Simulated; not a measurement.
# zincblende GaSb (F-43m) under uniaxial stress along [001]

Cell and atoms are relaxed with PBEsol to each stress (compression positive); bands and masses by r2SCAN with spin-orbit coupling, rigid bands (plane waves, PAW). Strains are changes of length against the unloaded cell.

```cif
data_Ga4Sb4
_chemical_formula_sum 'Ga4 Sb4'
_space_group_name_H-M_alt 'F-43m'
_space_group_IT_number 216
_space_group_name_Hall 'F -4 2 3'
_cell_length_a 6.11170
_cell_length_b 6.11170
_cell_length_c 6.11170
_cell_angle_alpha 90.000
_cell_angle_beta 90.000
_cell_angle_gamma 90.000
loop_
_atom_site_label
_atom_site_type_symbol
_atom_site_symmetry_multiplicity
_atom_site_Wyckoff_symbol
_atom_site_fract_x
_atom_site_fract_y
_atom_site_fract_z
_atom_site_occupancy
Ga1 Ga 4 a 0.00000 0.00000 0.00000 1
Sb1 Sb 4 d 0.75000 0.75000 0.75000 1
```
(The calculation used a cell of 2 atoms; values per cell refer to that cell.)

```json
[
 {"stress (GPa)": "-6.30", "strain [001] (%)": "10.61", "strain [100] (%)": "-2.71", "gap (eV)": "closed", "mₕ* [001]": "-", "mₕ* [100]": "-"},
 {"stress (GPa)": "-4.50", "strain [001] (%)": "7.31", "strain [100] (%)": "-1.96", "gap (eV)": "closed", "mₕ* [001]": "-", "mₕ* [100]": "-"},
 {"stress (GPa)": "-2.70", "strain [001] (%)": "4.43", "strain [100] (%)": "-1.26", "gap (eV)": "closed", "mₕ* [001]": "-", "mₕ* [100]": "-"},
 {"stress (GPa)": "0", "strain [001] (%)": "0", "strain [100] (%)": "0", "gap (eV)": "0.275", "mₕ* [001]": "0.29", "mₕ* [100]": "0.29"},
 {"stress (GPa)": "0.90", "strain [001] (%)": "-1.61", "strain [100] (%)": "0.52", "gap (eV)": "0.269", "mₕ* [001]": "0.139", "mₕ* [100]": "0.27"}
]
```

[001] is the direction of the load; [010] strains as [100]. Masses are conductivity masses at 300 K in electron masses. Closed means a gap under a few hundredths of an eV.

### Question
From the two loads next to zero, find the Young modulus and the ratio of transverse to axial strain.

### Answer
Between -2.70 and 0.90 GPa the strain along [001] changes by -6.04 % and that along [100] by 1.78 %. The modulus is 3.60/0.0604 = 60 GPa and the ratio of the strains 0.29 (PBEsol, atoms relaxed). Along [001] C₁₁ = E(1 − ν)/((1 + ν)(1 − 2ν)) and C₁₂ = C₁₁ν/(1 − ν), which gives C₁₁ ≈ 79 GPa and C₁₂ ≈ 33 GPa.

### Question
Take the carrier density and the relaxation time as fixed, so that ρ ∝ m*. What gauge factor (Δρ/ρ)/ε follows for current along [001] at the loads next to zero?

### Answer
holes at 0.90 GPa: (0.139/0.29 − 1)/-0.0161 ≈ 32. These are means over a finite load; the small-strain gauge factor differs, most where the load has already emptied the upper valleys or bands. Carriers and loads whose mass moves by under 12 % aren't resolved and aren't listed. The change of shape, which adds a term of order 1 to 2, and that of the scattering between valleys or bands are left out.

Masses are those of dilute carriers in rigid bands with one relaxation time, without polarons. Third decimals of gaps are kept for the arithmetic. Every relaxation keeps the zincblende phase (space group I-4m2 under this load), so a transition, a distortion that breaks the symmetry or fracture can't show.
